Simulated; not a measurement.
Input:

```
Mn3Sn
1.0
    5.33497     0.00000     0.00000
   -2.66749     4.62022     0.00000
    0.00000     0.00000     4.22416
Mn Sn
6 2
Direct
  0.84869   0.69739   0.25000
  0.15131   0.84869   0.75000
  0.30261   0.15131   0.25000
  0.15131   0.30261   0.75000
  0.84869   0.15131   0.25000
  0.69739   0.84869   0.75000
  0.33333   0.66667   0.25000
  0.66667   0.33333   0.75000
```

The cell is relaxed at a pressure of 3 GPa. Spin-polarised (collinear, ferromagnetic), with starting moments of sign Mn+ Mn+ Mn+ Mn+ Mn+ Mn+ Sn0 Sn0.

Method: PBEsol/PAW, without spin-orbit coupling. k-mesh 10×10×11 (Γ-centred); smearing 0.05 eV (Fermi–Dirac).

What is the computed largest site moment?

1.6 μB.

What is the computed band gap?

Zero.

Magnetic state unchecked against other starts: real Mn3Sn is a noncollinear antiferromagnet, so the moment belongs to the ferromagnetic order set here, not to the ground state. Relaxations can't break the symmetry they start with, and stability was not tested.
